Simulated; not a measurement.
B4C (0 0 1) on 4H silicon carbide (0 0 1) (film strained to the substrate, started from cuts of the bulks and a machine-learned relaxation; metallic at this level, with no gap by band count; slabs Si24C24 and B36C9, which can lie off the formulas; boron carbide is idealised)

A periodic stack without vacuum, B4C (0 0 1) on 4H silicon carbide (0 0 1) (film strained to the substrate, started from cuts of the bulks and a machine-learned relaxation; metallic at this level, with no gap by band count; slabs Si24C24 and B36C9, which can lie off the formulas; boron carbide is idealised): substrate slab Si24C24, film B36C9, surface cells [[-1, 1], [-2, -1]] and [[1, 1], [0, 1]], film strained by -5.0 and -5.0 %, outermost planes Si/C and B/B as cut, which need not be the usual terminations and can put a slab off its formula.

The start was prepared with a machine-learned potential, and the result is one local minimum, with the in-plane cell held and forces under 0.04 eV/Å; the film can end far from its bulk form.

Values marked by level come from PBE (plane waves to 420 eV, PAW); HSE06 (plane waves to 420 eV, PAW). Geometries and values that name no level are of the first. Scalar-relativistic, without spin–orbit coupling; PBE gaps are too small against experiment. Its k-point mesh 5×5×1, Fermi–Dirac width 0.05 eV. HSE06 ran on meshes of its own (7×7×2, 4×4×2); its edges and gaps are taken over the mesh and over extra points off it, mostly where PBE has its edges.

| Property | Result |
|---|---|
| interface area | 24.9 Å² |
| period | 33.73 Å |
| heights between the nearest atoms of the two slabs at the two interfaces | 0.47 and 1.17 Å |
| B–Si contacts across the interfaces within 1.22 times the sum of covalent radii | 9, mean 2.13 Å |
| B–C contacts across the interfaces within 1.22 times the sum of covalent radii | 6, mean 1.61 Å |
| PBE gap of the stack on the mesh, by band count | none or nearly none, so that the stack is metallic at this level |
| two interfaces | unlike, so that offsets are their mean |
| Fermi level over the substrate's valence edge (PBE) | +1.13 eV |
| valence offset, film less substrate (PBE, at the middle of a substrate layer that carries a field) | +0.13 eV |
| conduction offset (PBE, at the middle of a substrate layer that carries a field) | -0.52 eV |
| valence offset, film less substrate (HSE06 edges on the PBE line-up, at the middle of a substrate layer that carries a field) | +0.11 eV |
| conduction offset (HSE06 edges on the PBE line-up, at the middle of a substrate layer that carries a field) | -0.51 eV |
| spin-polarised check at this geometry | falls back to no moment |
| slope of the mean potential energy in the substrate | +3.9 MV/cm × e |
| levels of the stack inside the substrate's PBE gap at the listed points (of the film's bands or of the interfaces) | 11 |

```
CELL_PARAMETERS angstrom
      5.35873    -0.00015     0.06724
      2.67910     4.64095     0.06500
     -0.23913    -1.18806    33.71806
ATOMIC_POSITIONS crystal
  Si 0.69640 0.69361 0.08583
  Si 0.36214 0.36168 0.09265
  Si 0.02904 0.02799 0.09100
  Si 0.67504 0.72536 0.24051
  Si 0.34180 0.39190 0.23999
  Si 0.00837 0.05874 0.24011
  Si 0.68626 0.37880 0.16509
  Si 0.35436 0.04018 0.16509
  Si 0.01575 0.71071 0.16509
  Si 0.17116 0.23917 0.01584
  Si 0.68136 0.14441 0.01583
  Si 0.26582 0.65445 0.01582
  C  0.68839 0.70553 0.14390
  C  0.35452 0.37299 0.14776
  C  0.02131 0.03946 0.14680
  C  0.66726 0.73682 0.29651
  C  0.33408 0.40340 0.29623
  C  0.00055 0.07037 0.29628
  C  0.67816 0.38967 0.22143
  C  0.34586 0.05274 0.22143
  C  0.00896 0.72199 0.22144
  C  0.04859 0.34422 0.07106
  C  0.69467 0.04069 0.07104
  C  0.35209 0.68677 0.07105
  Si 0.65297 0.75586 0.39048
  Si 0.32250 0.42231 0.39027
  Si 0.98734 0.09054 0.39047
  Si 0.63961 0.79208 0.54036
  Si 0.29181 0.46701 0.54265
  Si 0.97988 0.10323 0.53949
  Si 0.64410 0.43695 0.46649
  Si 0.31003 0.10869 0.46566
  Si 0.97788 0.76927 0.46444
  Si 0.99817 0.40744 0.31534
  Si 0.66489 0.07394 0.31532
  Si 0.33097 0.74094 0.31528
  C  0.64423 0.76737 0.44674
  C  0.31558 0.43386 0.44626
  C  0.97975 0.10208 0.44667
  C  0.60637 0.87310 0.59391
  C  0.21073 0.65036 0.59782
  C  0.05645 0.97221 0.59198
  C  0.64006 0.44744 0.52462
  C  0.30343 0.12355 0.52222
  C  0.97203 0.77853 0.51934
  C  0.99040 0.41936 0.37170
  C  0.65742 0.08497 0.37165
  C  0.32279 0.75275 0.37155
  B  0.09874 0.44435 0.73861
  B  0.76811 0.00265 0.61176
  B  0.57933 0.97434 0.73908
  B  0.35695 0.55452 0.64022
  B  0.56610 0.45340 0.73535
  B  0.33892 0.90454 0.61372
  B  0.17672 0.41733 0.82848
  B  0.60705 0.21118 0.91025
  B  0.50787 0.08565 0.82853
  B  0.28138 0.54419 0.91025
  B  0.50802 0.41726 0.82784
  B  0.27374 0.21856 0.91045
  C  0.41407 0.28159 0.72132
  C  0.63539 0.21024 0.65087
  C  0.44209 0.17634 0.67857
  B  0.73265 0.14292 0.85980
  B  0.40605 0.80092 0.75657
  B  0.22587 0.65255 0.85984
  B  0.90778 0.29385 0.75659
  B  0.22247 0.14553 0.86013
  B  0.91710 0.79493 0.75842
  B  0.83581 0.10031 0.94898
  B  0.30819 0.94872 0.66697
  B  0.16075 0.78637 0.94897
  B  0.91439 0.16111 0.67481
  B  0.14971 0.11137 0.94914
  B  0.11333 0.78337 0.67723
  C  0.06216 0.97749 0.84766
  C  0.07644 0.96839 0.76920
  C  0.06989 0.97382 0.80838
  B  0.38412 0.86451 0.98110
  B  0.05214 0.48950 0.87870
  B  0.84517 0.34561 0.98109
  B  0.55879 0.97866 0.87870
  B  0.90331 0.80700 0.98099
  B  0.56332 0.48540 0.87833
  B  0.53139 0.74061 0.70730
  B  0.95858 0.52199 0.78877
  B  0.85784 0.41466 0.70739
  B  0.62880 0.85311 0.78891
  B  0.88382 0.72868 0.70845
  B  0.62412 0.52261 0.78760
  C  0.71256 0.67000 0.96924
  C  0.72286 0.65355 0.89079
  C  0.71746 0.66149 0.93008
```
